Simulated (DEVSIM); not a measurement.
Structure: TaN/Ta2O5/SiO2/n-Si capacitor, at 300 K.

```csv
layer (left to right),material,thickness (nm),Nd (cm⁻³)
1,Ta2O5,4.60,-
2,SiO2,0.900,-
3,Si,4400,1.7e16
```

Metal gate on the left, work function 4.4 eV. Fixed charge at the semiconductor interface 2e12 cm⁻² (in units of +e); no interface traps.

This is a model device: material constants are rounded textbook-type values typed into the input, and sizes, dopings and lifetimes were drawn at random. Values at 300 K.

| parameter | Ta2O5 | SiO2 | Si |
|---|---|---|---|
| gap (eV) | 4.4 | 9 | 1.124 |
| affinity (eV) | 3.3 | 0.9 | 4.05 |
| permittivity | 24 | 3.9 | 11.7 |
| Nc (cm⁻³) | - | - | 2.86e19 |
| Nv (cm⁻³) | - | - | 3.1e19 |

Simulated with DEVSIM: 1D Poisson equation in equilibrium, Boltzmann statistics, complete ionisation; no quantum confinement or tunnelling. Metal contacts follow the ideal Schottky-Mott rule: no Fermi-level pinning, no interface dipoles.

The substrate doping was swept, all else fixed.

| substrate doping (cm^-3) | threshold voltage (band bending 2φF) (V) | minimum of the low-frequency capacitance (μF/cm²) | flat-band voltage (V) |
|---|---|---|---|
| 8.5e14 | -0.66 | 0.0129 | -0.07 |
| 1.7e15 | -0.68 | 0.0171 | -0.05 |
| 3.4e15 | -0.70 | 0.0233 | -0.04 |
| 8.5e15 | -0.74 | 0.0357 | -0.01 |
| 1.7e16 | -0.76 | 0.0494 | 0.00 |
| 3.4e16 | -0.80 | 0.0653 | 0.02 |

From the first row to the last the threshold voltage (band bending 2φF) goes from -0.66 to -0.80. From the first row to the last the minimum of the low-frequency capacitance goes from 0.0129 to 0.0653.
